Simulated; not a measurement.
The reference is an 8-atom supercell of MgTe in the wurtzite structure (space group P6_3mc, No. 186; a = 4.561 Å, c = 7.413 Å) at its relaxed geometry.

Level of theory: PBEsol (PAW; 420 eV plane waves; scalar-relativistic without spin-orbit coupling), earlier PAW set.

Perturbation: one H atom is added in an open site, starting 2.91 Å from the nearest host atom, atoms relaxed at fixed cell, starting from a slightly rattled geometry.

Question: How does this affect the largest displacement of a host atom from its site in the perfect cell?

Answer: The largest displacement of a host atom from its site in the perfect cell is 0.26 Å.

Question: Predict the new final site of the added atom.

Answer: The final site of the added atom is 2 Mg at 2.16–2.24 Å (bent).

Other magnetic orders, which the real material may have, were not ruled out. In so small a cell the defect repeats every few ångströms: this is an ordered compound, not a dilute defect. The defect cell is spin-polarised and ends with 1.0 μB.
